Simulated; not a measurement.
Unnamed-code run on Ca2CdPt2 (Immm, 5 atoms in the cell): self-consistent single point.

Computed with PBEsol, PAW files made with PBE (plane waves; the unnamed code).

```xyz
5
Lattice="-2.2248 2.9469 4.2692 2.2248 -2.9469 4.2692 2.2248 2.9469 -4.2692" Properties=species:S:1:pos:R:3 pbc="T T T"
Ca     2.2248     0.0000     2.5529
Ca     0.0000     2.9469     1.7163
Cd     0.0000     0.0000     0.0000
Pt     0.0000     1.3256     4.2692
Pt     2.2248     1.6213     0.0000
```

Reference input (self-consistent single point, DFT, LDA (PW92), plane waves, PAW files made with PBE): kpoints.mp_grid.grid = 5 5 5; hamiltonian.xc = lda; hamiltonian.pseudopotentials = {kind: paw} (the program's default PAW files); scf.occupations.method = gaussian; scf.occupations.width = 0.1 eV. This run's input differs from it in these lines:

Unnamed-code input:
```diff
@@ -14,3 +14,3 @@
 hamiltonian:
-  xc: lda
+  xc: pbesol
   pseudopotentials: { paw: { folder: ./paw }, kind: paw }
```

Output, abridged:

```
SCF iter   1: F=—  HF=-36561.507158 eV  |F-HF|=—  |Δ(HF+E_count)|=         —  Δρ=2.54e-1  dr2=1.59e2  ethr=3.10e-3  ⟨swp⟩=9.1  Hψ=5715  notcnv=0
all-band conjugate gradients solve this SCF's bands
preconditioner: auto → Kerker (q_TF=auto, 2.558 Å⁻¹)
SCF iter   2: F=—  HF=-36547.941383 eV  |F-HF|=—  |Δ(HF+E_count)|=    1.36e1  Δρ=7.16e-2  dr2=1.09e1  ethr=3.10e-3  ⟨swp⟩=3.9  Hψ=2691  notcnv=0  defer=60
   [... lines left out ...]
SCF iter   7: F=—  HF=-36546.269112 eV  |F-HF|=—  |Δ(HF+E_count)|=   4.56e-4  Δρ=3.65e-4  dr2=3.11e-4  ethr=2.83e-6  ⟨swp⟩=2.0  Hψ=1654  notcnv=0  defer=61
SCF iter   8: F=—  HF=-36546.269046 eV  |F-HF|=—  |Δ(HF+E_count)|=   6.61e-5  Δρ=9.53e-5  dr2=2.28e-5  ethr=4.09e-7  ⟨swp⟩=2.0  Hψ=1662  notcnv=0  defer=61
SCF iter   9: F=—  HF=-36546.269048 eV  |F-HF|=—  |Δ(HF+E_count)|=   2.66e-6  Δρ=1.37e-5  dr2=3.44e-7  ethr=3.00e-8  ⟨swp⟩=2.2  Hψ=1762  notcnv=0  defer=61
SCF iter  10: F=-36546.269048 eV  HF=-36546.269048 eV  |F-HF|=2.61e-8  |Δ(HF+E_count)|=   1.67e-8  Δρ=4.17e-6  dr2=4.61e-8  ethr=1.32e-10  ⟨swp⟩=11.7  Hψ=6028  notcnv=0
SCF 1 converged in 10 iterations: F = -36546.269048 eV  dr2 = 4.61e-8
Free energy (F): -36546.269048 eV
Internal energy: -36546.258043 eV  (E = F + TS)
E sigma→0 (E₀):  -36546.263545 eV
Entropy (-TS):   -0.011006 eV (-2.201 meV/atom)
Fermi energy:    12.682952 eV
--- Forces (eV/Å), atoms counted from 1 ---
  atom   1  Ca     0.00000000     0.00000000    -0.02891076
  atom   2  Ca     0.00000000     0.00000000     0.02891076
  atom   3  Cd     0.00000000     0.00000000     0.00000000
  atom   4  Pt     0.00000000    -0.06917777     0.00000000
  atom   5  Pt     0.00000000     0.06917777     0.00000000
--- Stress (GPa, compression-positive) ---
       -1.982619       0.000000       0.000000
        0.000000      -3.582076       0.000000
        0.000000       0.000000      -1.498620
  P = ⅓ Tr σ = -2.3544 GPa (-23.544 kbar)
  The stress holds the Pulay correction. Without it, at fixed plane waves, as pw.x and ABINIT print it: P = -2.3767 GPa
```

The run converged in 10 iterations. Against the reference run the pressure goes from -5.34 to -2.35 GPa and the largest force goes from 0.077 to 0.069 eV/Å.

The starting cell comes from a database of computed structures (which also holds hypothetical and non-ambient phases and stackings), without a prior relaxation at this level. Spin polarisation is off. The unnamed code's pressure includes its estimate of the finite-basis (Pulay) stress.
